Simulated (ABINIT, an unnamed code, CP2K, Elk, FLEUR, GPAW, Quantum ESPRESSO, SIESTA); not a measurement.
**One structure in several programs: HfO2 (Fm-3m, 3 atoms in the cell)**

Self-consistent single point.

```
CELL_PARAMETERS angstrom
      0.00000     2.54178     2.54178
      2.54178     0.00000     2.54178
      2.54178     2.54178     0.00000
ATOMIC_POSITIONS crystal
  Hf 0.00000 0.00000 0.00000
  O  0.25000 0.25000 0.25000
  O  0.75000 0.75000 0.75000
```

All programs got the same cell, k-point mesh and kind of occupations (in the unnamed code's words: kpoints.mp_grid.grid = 9 9 9; scf.occupations.method = fermi_dirac; scf.occupations.width = 0.02 eV); potentials, basis and cutoffs are each program's usual ones.

```json
[
 {"code": "Quantum ESPRESSO", "model": "PBE, PSlibrary PAW (PBE) pseudopotentials", "pressure (GPa)": "-6.71", "gap on the mesh (eV)": "4.023", "k-points": "35", "cutoff": "55 Ry"},
 {"code": "GPAW", "model": "PBE, GPAW PAW datasets PBE (gpaw-data 1.0.1)", "pressure (GPa)": "–", "gap on the mesh (eV)": "3.888", "k-points": "35", "cutoff": "950 eV"},
 {"code": "unnamed code", "model": "PBE, default PAW files", "pressure (GPa)": "1.19", "gap on the mesh (eV)": "3.877", "k-points": "35", "cutoff": "default"},
 {"code": "Elk", "model": "PBE, all-electron FP-LAPW, Elk's shipped species files, default APW+lo basis", "pressure (GPa)": "–", "gap on the mesh (eV)": "3.872", "k-points": "35", "cutoff": "default"},
 {"code": "CP2K", "model": "PBE, GPW, DZVP-MOLOPT-PBE-GTH basis, GTH-PBE potentials (POTENTIAL_UZH)", "pressure (GPa)": "-3.65", "gap on the mesh (eV)": "4.061", "k-points": "365", "cutoff": "grid 500 Ry"},
 {"code": "SIESTA", "model": "GGA PBE, numerical atomic orbitals DZP, PseudoDojo PBE standard norm-conserving potentials (rewritten from UPF to PSML)", "pressure (GPa)": "2.42", "gap on the mesh (eV)": "3.717", "k-points": "365", "cutoff": "grid 400 Ry"},
 {"code": "FLEUR", "model": "PBE, all-electron FLAPW (FLEUR), scalar-relativistic valence", "pressure (GPa)": "–", "gap on the mesh (eV)": "3.894", "k-points": "35", "cutoff": "Kmax 4.3 1/bohr"},
 {"code": "ABINIT", "model": "PBE, norm-conserving pseudopotentials (PseudoDojo nc-sr-05 PBE standard)", "pressure (GPa)": "-0.44", "gap on the mesh (eV)": "3.927", "k-points": "35", "cutoff": "84 Ry"}
]
```

A dash marks a value that a program does not give, or that is left out as unsure.

Gaps are read on the mesh. Another mesh or the band path gives a smaller gap, so these values are not converged in the mesh.

The spread over the programs that give each value: pressure within 9.13 GPa; gap on the mesh within 0.344 eV.

The starting cell has typed, rounded lattice constants, without a prior relaxation at this level. Its lattice was rescaled by a random factor within 2.5 % of one. On the unnamed code's run: Spin-orbit coupling is off. Another mesh or the band path of this cell gives a smaller gap, so this value is not converged in the mesh.

Question: Why do the programs differ, and what cannot be compared?

Answer: Differences of this kind can come from the potentials, where these differ, and from what each basis and cutoff leave unconverged. The valence holds different numbers of electrons (Quantum ESPRESSO 24, GPAW 24, the unnamed code 38, CP2K 24, SIESTA 24, FLEUR 38, ABINIT 24). The zero of total energies and Fermi levels follows the potentials and each program's conventions, so they are not compared here. CP2K and SIESTA use small atom-centred bases, whose incompleteness enters pressures, forces and empty levels differently from a plane-wave cutoff. Elk and FLEUR treat all electrons, but the usual bases taken here (sphere radii, linearisation, local orbitals, empty states) were not tested for convergence, so the values are no reference for the others. The unnamed code's pressure is given at a fixed set of plane waves, as the other plane-wave codes print theirs; with its correction for the finite basis it is 2.07 GPa (the shift of 0.88 GPa shows how far the cutoff is from converged). The pressure of GPAW is left out: its cutoff lies under the one at which its stress was checked. The programs reduce the same mesh by symmetry to different extents, which changes the work and not the result. In the gap, CP2K (by 0.153) and SIESTA (by 0.191) lie more than 0.12 eV from the median of the plane-wave programs.

Keys are those of the unnamed code.
